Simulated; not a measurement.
Adsorption energy and surface dipole of NH2 on the 1x1 (10-10) surface of wurtzite AlN (cut with top plane Al + N), one in a 2x1 cell, started at the site 'top N', worked from the runs' numbers; total energies count from the potentials' own zero.

Computed with r2SCAN, at the PBE geometry (plane waves to 500 eV, PAW).

Set-up: 35 atoms, 9.1 Å thick at the start under the adsorbate (thin: gaps and levels are the slab's own); mesh 3x4x1; 0.01 eV smearing; dipole correction on; single point; on the structure that PBE left under its start's symmetry; spin-polarised, ending with about 1.0 μB a cell; orders that need a larger cell were not tried, no spin-orbit, no U, no dispersion correction. The program's check for a lower electronic state was not made.

| quantity | value |
|---|---|
| slab with the adsorbate | -15262.449 eV |
| clean slab, same cell and mesh | -14846.436 eV |
| reference, NH3(g) − ½ H2(g) | -417.704 eV |
| area of the cell | 31.42 Å² |
| change of the step from the bottom to the top vacuum level | -0.422 eV |

Question: What is the adsorption energy against this reference?

Answer: E(slab + adsorbate) − E(slab) − E(reference) = 1.69 eV, so in this state the adsorbate is less stable than in the reference, at a coverage of 3.18 a nm².

Question: What dipole does adsorption add to the slab along the outward normal (Helmholtz relation, ε₀ = 0.005526 e/(V·Å))?

Answer: p = −ε₀·A·ΔV = 0.073 e·Å = 0.35 D; its positive end points to the vacuum, which lowers the vacuum level.
